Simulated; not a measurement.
Data:

```
CELL_PARAMETERS angstrom
      3.65300     0.00000     0.00000
     -1.82650     3.14785     0.00000
      0.00000     0.00000     5.71960
ATOMIC_POSITIONS crystal
  Zr 0.00000 0.00000 0.00000
  S  0.33367 0.66733 0.25461
  S  0.66633 0.33267 0.74539
```

No spin polarisation.

Level of theory: PBE-D3(BJ) (PAW; 420 eV plane waves; no SOC). k-mesh 10×10×6 (Γ-centred); smearing 0.05 eV (Fermi–Dirac).

Q: What is the computed band gap?

A: 0.67 eV.

Q: What is the computed valence-band top at Γ (three highest levels, from the VBM)?

A: 0.00, -0.24, -0.27 eV.

Q: Predict the smallest direct gap.

A: 1.38 eV.

The cells carry an imposed strain or load. Stability against distortions was not tested. The cell was made from ZrS2 in the CdI2 type structure (space group P-3m1, No. 164; layered, stacked along the Cartesian z axis) by this change: uniaxial strain ε_xx = +0.50 %.
